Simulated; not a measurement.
Cost and result by functional for the adsorption energy of H on the 1x1 (110) surface of bcc W, one in a 2x2 cell, started at the site 'hollow W-W-W', in the program (plane waves, PAW). Single points on the PBE structure, on one kind of machine; costs are rough ratios of the slab run's core time (references not counted) to the cheapest single point. r2SCAN's cost holds its higher cutoff (500 against 420 eV). Differences are taken against r2SCAN for comparison alone: no measured value is at hand, so the table doesn't rank accuracy.

Slab: 17 atoms, 6.6 Å thick at the start under the adsorbate (thin: gaps and levels are the slab's own); k 6x6x1, smearing 0.1 eV, dipole-corrected; 8 atoms held, the rest relaxed; held to the start's symmetry, so lower structures may exist; no spin, no spin-orbit, no U, no dispersion correction. At the end it is bonded to 3 W. In PBE it is, or lies within 0.03 eV of, the lowest of the starts that converged. These notes are the PBE run's. Adsorption energies are against ½ H2(g). A negative adsorption energy means that the adsorbate is more stable on the surface than in its reference.

```json
[
 {"functional": "RPBE", "relative cost": "1", "adsorption energy (eV)": "-0.67", "less r2SCAN (eV)": "0.22"},
 {"functional": "r2SCAN", "relative cost": "2", "adsorption energy (eV)": "-0.89", "less r2SCAN (eV)": "0.00"},
 {"functional": "PBE (the relaxed run's value)", "relative cost": "–", "adsorption energy (eV)": "-0.80", "less r2SCAN (eV)": "0.09"}
]
```

The values span 0.22 eV, while the single points' costs differ by a factor of roughly 2. Differences are of unrounded values.

The program is an electronic-structure code.
